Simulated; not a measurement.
The parent structure is SbSI (space group Pnma, No. 62; a = 8.460 Å, b = 4.037 Å, c = 10.187 Å). Axes: x, y, z lie along a, b, c of the conventional cell.

Structures relaxed with PBEsol (PAW; 420 eV plane waves; no spin-orbit coupling), earlier PAW set.

Base:

Simulated powder pattern, Cu Kα, λ = 1.54184 Å (kinematic, ideal powder, no thermal factors, no anomalous dispersion; the 8 strongest lines at most, above 2 %, up to 2θ = 90°):

| 2θ (°) | I/Imax (%) | hkl |
|---|---|---|
| 20.35 | 20 | (102) |
| 21.00 | 21 | (200) |
| 30.16 | 100 | (112) |
| 30.61 | 16 | (210) |
| 31.88 | 25 | (211) |
| 32.96 | 20 | (301) |
| 44.91 | 16 | (020) |
| 49.47 | 23 | (411) |

The change: tensile biaxial strain of 1.93 % in the plane normal to [001], as in epitaxy on a mismatched substrate; the out-of-plane cell vector and the atoms relax.

Q: Where do the lines fall after the change?

A: 
Simulated powder pattern, Cu Kα, λ = 1.54184 Å (kinematic, ideal powder, no thermal factors, no anomalous dispersion; the 8 strongest lines at most, above 2 %, up to 2θ = 90°):

```csv
2θ (°),I/Imax (%),hkl
20.49,18,(102)
20.60,23,(200)
29.95,100,(112)
30.02,16,(210)
31.35,22,(211)
32.40,19,(301)
44.02,16,(020)
48.53,23,(411)
```

The indices refer to the base's conventional cell; one index is shown for lines that coincide.

No phonon test of stability was made. The base started in Pna2_1 and relaxed to Pnma at this level.
